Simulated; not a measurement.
**Computed paths: interstitial Al in wurtzite AlN, charge state +1**

Consider interstitial Al in wurtzite AlN, charge state +1. These are PBE, PAW (plane waves to 420 eV) values and carry that method's errors.

72-site cell at the relaxed PBE lattice, the Γ point alone, smearing 0.01 eV, spin-restricted, no finite-size correction. Energies are static. The charge state is imposed; whether it is stable for some Fermi level was not computed. Sites that were not tried may lie lower.

Barriers: single points on a 2×2×2 k-point mesh shifted by half a step along c at the bands' geometries (they differ from the bands' own by up to 0.66 eV, and are uncertain by about as much).

```csv
Route,Start site over the lowest site run (eV),Hop (Å),Forward barrier (eV),Backward barrier (eV),Neighbours at the start,Neighbours at the saddle,Saddle order,"Forward, on the band's own sampling (eV)"
"several atoms move together, Al the farthest",0.00,1.82,1.85,1.85,"Al at 2.38; N at 1.89, 2 N at 1.92, N at 2.45 Å","2 N at 1.83, N at 1.98, N at 2.06 Å",first order,1.19
```

Paths come from nudged elastic bands with a climbing image.   A further band (several atoms move together, N the farthest (a rearrangement that moves the defect's centre by under 1 Å), 0.69 Å) gave 0.15 eV forward on its own sampling, 0.15 eV above the lowest site run, but a shoulder points to a second hump between its images, so it is not taken as a result. A further band (several atoms move together, Al the farthest, 1.94 Å) gave 1.19 eV forward on its own sampling, 1.19 eV above the lowest site run, but the program raised a doubt about an end point of the band, so it is not taken as a result. 1 more band(s) gave no usable saddle point.
